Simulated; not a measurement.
## cubic SrZrO3 (0 0 1) on beta Ga2O3 (1 0 0), 2 anions of the cut taken off so that formal charges cancel (film strained to the substrate, started from cuts of the bulks and a machine-learned relaxation; slabs Ga28O44 and Sr6Zr4O12, which can lie off the formulas)

A periodic stack without vacuum, cubic SrZrO3 (0 0 1) on beta Ga2O3 (1 0 0), 2 anions of the cut taken off so that formal charges cancel (film strained to the substrate, started from cuts of the bulks and a machine-learned relaxation; slabs Ga28O44 and Sr6Zr4O12, which can lie off the formulas): substrate slab Ga28O44, film Sr6Zr4O12, surface cells [[0, -1], [2, 0]] and [[-1, 1], [-1, -1]], film strained by -0.4 and +4.5 %, outermost planes GaO/GaO and OSr/OSr as cut, which need not be the usual terminations and can put a slab off its formula.

The start was prepared with a machine-learned potential, and the result is one local minimum, with the in-plane cell held and forces under 0.04 eV/Å; the film can end far from its bulk form. The table of contacts is not complete: a Zr–O bond also crosses one of the interfaces.

Calculation: PBE (plane waves to 420 eV, PAW). Spin–orbit coupling is left out; the runs are not spin-polarised; PBE gaps are too small against experiment. Its k-point mesh 4×4×1, Fermi–Dirac width 0.05 eV.

```
Property                                                                                     Result
--------------------------------------------------------------------------------  -----------------
interface area                                                                              36.2 Å²
period                                                                                      32.43 Å
heights between the nearest atoms of the two slabs at the two interfaces          -0.40 and -1.55 Å
Ga–Sr contacts across the interfaces within 1.22 times the sum of covalent radii    17, mean 3.40 Å
O–Sr contacts across the interfaces within 1.22 times the sum of covalent radii     16, mean 2.66 Å
Ga–O contacts across the interfaces within 1.22 times the sum of covalent radii      2, mean 1.89 Å
Ga–Zr contacts across the interfaces within 1.22 times the sum of covalent radii     1, mean 3.46 Å
```

```
CELL_PARAMETERS angstrom
      5.87213     0.00102     0.24860
      0.00054     6.16673    -0.04104
     -0.55076     0.54651    32.42985
ATOMIC_POSITIONS crystal
  Ga 0.30409 0.96941 0.37249
  Ga 0.30426 0.46943 0.37248
  Ga 0.56690 0.23894 0.12283
  Ga 0.61120 0.73766 0.11958
  Ga 0.16529 0.24755 0.00251
  Ga 0.35959 0.64823 0.02107
  Ga 0.11123 0.97818 0.08973
  Ga 0.05352 0.46269 0.09108
  O  0.49717 0.81038 0.97824
  O  0.45255 0.37160 0.00135
  O  0.83768 0.22752 0.09006
  O  0.89348 0.73683 0.09279
  O  0.10953 0.98215 0.03034
  O  0.06426 0.51250 0.02968
  O  0.30886 0.24099 0.08954
  O  0.39390 0.75409 0.07749
  O  0.57301 0.98025 0.15184
  O  0.57418 0.49169 0.15194
  O  0.31705 0.22112 0.34006
  O  0.31693 0.72123 0.34000
  Ga 0.08218 0.22566 0.18459
  Ga 0.08370 0.72683 0.18460
  Ga 0.81322 0.97296 0.30598
  Ga 0.81360 0.47282 0.30612
  Ga 0.59270 0.97728 0.21253
  Ga 0.59421 0.48006 0.21276
  Ga 0.29969 0.22444 0.27987
  Ga 0.29821 0.72451 0.27991
  O  0.80018 0.22774 0.21180
  O  0.80286 0.72894 0.21257
  O  0.09295 0.97513 0.27757
  O  0.09312 0.47404 0.27765
  O  0.34836 0.22803 0.21652
  O  0.34750 0.72691 0.21717
  O  0.54587 0.97508 0.27386
  O  0.54654 0.47403 0.27392
  O  0.79903 0.22102 0.33763
  O  0.79938 0.72139 0.33757
  O  0.09921 0.97747 0.15169
  O  0.09109 0.47820 0.15192
  Ga 0.03568 0.21274 0.49300
  Ga 0.03513 0.71223 0.49371
  Ga 0.81586 0.21798 0.39880
  Ga 0.81583 0.71791 0.39893
  Ga 0.52147 0.96494 0.46612
  Ga 0.52179 0.46399 0.46618
  O  0.02193 0.96785 0.39921
  O  0.02195 0.46803 0.39913
  O  0.31345 0.21474 0.46357
  O  0.31430 0.71432 0.46448
  O  0.57147 0.96718 0.40358
  O  0.57158 0.46823 0.40353
  O  0.76884 0.21496 0.46047
  O  0.76955 0.71424 0.46074
  O  0.02369 0.96219 0.52515
  O  0.02449 0.45931 0.52541
  Ga 0.54047 0.20981 0.55868
  Ga 0.51352 0.71060 0.55707
  Ga 0.03285 0.96099 0.58741
  Ga 0.04052 0.45181 0.58770
  Ga 0.81594 0.20342 0.66800
  Ga 0.74788 0.69102 0.65034
  O  0.26667 0.20543 0.58964
  O  0.23665 0.70919 0.58493
  O  0.61354 0.92141 0.68330
  O  0.60313 0.44051 0.67353
  O  0.80288 0.20723 0.58975
  O  0.76714 0.71070 0.59132
  O  0.00179 0.95022 0.64750
  O  0.01089 0.46361 0.64736
  O  0.53871 0.96349 0.52579
  O  0.53829 0.46012 0.52599
  Sr 0.30896 0.19617 0.67089
  Sr 0.96815 0.78956 0.73096
  Zr 0.46077 0.75205 0.78753
  Zr 0.96452 0.26982 0.78011
  O  0.73822 0.53545 0.78080
  O  0.21717 0.99910 0.78694
  O  0.21913 0.53287 0.77065
  O  0.72094 0.00751 0.79256
  O  0.97564 0.19345 0.71996
  Sr 0.44236 0.23537 0.84463
  Sr 0.95541 0.75313 0.84589
  Zr 0.43997 0.74930 0.91026
  Zr 0.93692 0.25582 0.90523
  O  0.72125 0.53097 0.90644
  O  0.19290 0.98975 0.90130
  O  0.19229 0.52378 0.91980
  O  0.70072 0.01027 0.89604
  O  0.42377 0.68990 0.84647
  O  0.01649 0.31782 0.84399
  Sr 0.66473 0.08945 0.02602
  Sr 0.93126 0.75452 0.96002
  O  0.93129 0.18905 0.96785
```
